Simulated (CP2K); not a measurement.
Worked example: self-consistent single point of ZrCl3 (P6_3/mcm, 8 atoms in the cell) in CP2K.

Method: LDA (Pade form), GPW, DZVP-MOLOPT-SR-GTH basis, GTH-PADE potentials (GTH_POTENTIALS) run with CP2K, without spin polarisation.

The change in words: lattice scaled by 0.98. Reference geometry:
```xyz
8
Lattice="6.5358 0.0000 0.0000 -3.2679 5.6601 0.0000 0.0000 0.0000 6.0486" Properties=species:S:1:pos:R:3 pbc="T T T"
Zr     0.0000     0.0000     3.0243
Zr     0.0000     0.0000     0.0000
Cl     4.4828     0.0000     4.5365
Cl     2.0529     0.0000     1.5122
Cl     2.2414     3.8822     1.5122
Cl     1.0265     1.7779     4.5365
Cl    -2.2414     3.8822     4.5365
Cl    -1.0265     1.7779     1.5122
```

Reference input (self-consistent single point, DFT LDA (Pade form), GPW, DZVP-MOLOPT-SR-GTH basis, GTH-PADE potentials (GTH_POTENTIALS)): CUTOFF = 500 Ry; REL_CUTOFF = 40 Ry; SMEAR/METHOD = GAUSSIAN; SIGMA = 0.1 eV; KPOINTS/SCHEME = MONKHORST-PACK 5 5 5; XC_FUNCTIONAL = PADE; Zr/BASIS_SET = DZVP-MOLOPT-SR-GTH; Zr/POTENTIAL = GTH-PADE-q12; Cl/BASIS_SET = DZVP-MOLOPT-SR-GTH; Cl/POTENTIAL = GTH-PADE-q7; METHOD = GPW; EPS_DEFAULT = 1e-10. This run's input differs from it in these lines:

```diff
@@ -63,4 +63,4 @@
     &CELL
-      ABC 6.53576000 6.53575983 6.04864000
-      ALPHA_BETA_GAMMA 90.00000000 90.00000000 120.00000085
+      ABC 6.40504500 6.40504416 5.92766700
+      ALPHA_BETA_GAMMA 90.00000000 90.00000000 119.99999918
       PERIODIC XYZ
@@ -68,10 +68,10 @@
     &COORD
-      Zr       0.00000000     0.00000000     3.02432000
+      Zr       0.00000000     0.00000000     2.96383350
       Zr       0.00000000     0.00000000     0.00000000
-      Cl       4.48281243     0.00000000     4.53648000
-      Cl       2.05294757     0.00000000     1.51216000
-      Cl       2.24140621     3.88222931     1.51216000
-      Cl       1.02647379     1.77790469     4.53648000
-      Cl      -2.24140621     3.88222931     4.53648000
-      Cl      -1.02647379     1.77790469     1.51216000
+      Cl       4.39315632     0.00000000     4.44575025
+      Cl       2.01188868     0.00000000     1.48191675
+      Cl       2.19657850     3.80458450     1.48191675
+      Cl       1.00594450     1.74234650     4.44575025
+      Cl      -2.19657781     3.80458450     4.44575025
+      Cl      -1.00594419     1.74234650     1.48191675
     &END COORD
```

The program printed (abridged):

```
 SCF WAVEFUNCTION OPTIMIZATION

  Step     Update method      Time    Convergence         Total energy    Change
     1 NoMix/Diag. 0.20E+00      -     1.85731478      -185.2514724325 -1.85E+02
     2 Broy./Diag. 0.20E+00      -     0.01322842      -184.5531924982  6.98E-01
     3 Broy./Diag. 0.20E+00      -     0.04213094      -184.5856724651 -3.25E-02
     4 Broy./Diag. 0.20E+00      -     0.00780159      -184.7716383660 -1.86E-01
     5 Broy./Diag. 0.20E+00      -     0.00507764      -184.7002768344  7.14E-02
     6 Broy./Diag. 0.20E+00      -     0.00078456      -184.7122181150 -1.19E-02
   [... 6 lines left out ...]
    13 Broy./Diag. 0.20E+00      -     0.00000352      -184.7543416380 -5.33E-05
    14 Broy./Diag. 0.20E+00      -     0.00000768      -184.7543527041 -1.11E-05
    15 Broy./Diag. 0.20E+00      -     0.00000427      -184.7543528003 -9.62E-08
    16 Broy./Diag. 0.20E+00      -     0.00000076      -184.7543528179 -1.76E-08
  *** SCF run converged in    16 steps ***

  Overlap energy of the core charge distribution:               0.00000000000791
  Self energy of the core charge distribution:               -375.14069195627411
  Core Hamiltonian energy:                                     84.33473344870077
  Hartree energy:                                             135.08392661379477
  Exchange-correlation energy:                                -29.03232019665348
  Smearing free energy correction:                             -0.00000072753106
  Fermi energy:                                                 0.17307464346763

  Total energy:                                              -184.75435281794546
  Total energy (extrapolated to sigma->0):                   -184.75435245417992

                     Mulliken Population Analysis

   [... lines left out ...]

 STRESS| Analytical stress tensor [bar]
 STRESS|                        x                   y                   z
 STRESS|      x       -1.90288019986E+03   1.50529619884E+00  -3.81898767797E-02
 STRESS|      y        1.50529619884E+00  -1.90097931815E+03  -1.69297557968E-05
 STRESS|      z       -3.81898767797E-02  -1.69297557968E-05   1.79288371177E+03
 STRESS| 1/3 Trace                                            -6.70325268744E+02
```

The run converged in 16 iterations. Against the reference run the free energy goes down by 19.6 meV/atom, the pressure goes from -3.56 to -0.07 GPa and the largest force goes from 0.476 to 0.208 eV/Å. The levels on the mesh show a spacing of 0.489 eV before and 0.503 eV after, but this is no true band gap: the 6_3 screw axis makes bands touch in pairs on the zone face normal to c, which the 5 5 5 mesh leaves out, and with an odd number of doubly filled bands the crystal is a metal in this treatment.

The starting cell comes from a database of computed structures (which also holds hypothetical and non-ambient phases and stackings), without a prior relaxation at this level. For this run, on top of that: lattice scaled by 0.98. Values carry the incompleteness of an atom-centred basis.

Cost on one core of a shared machine: roughly 60 s.
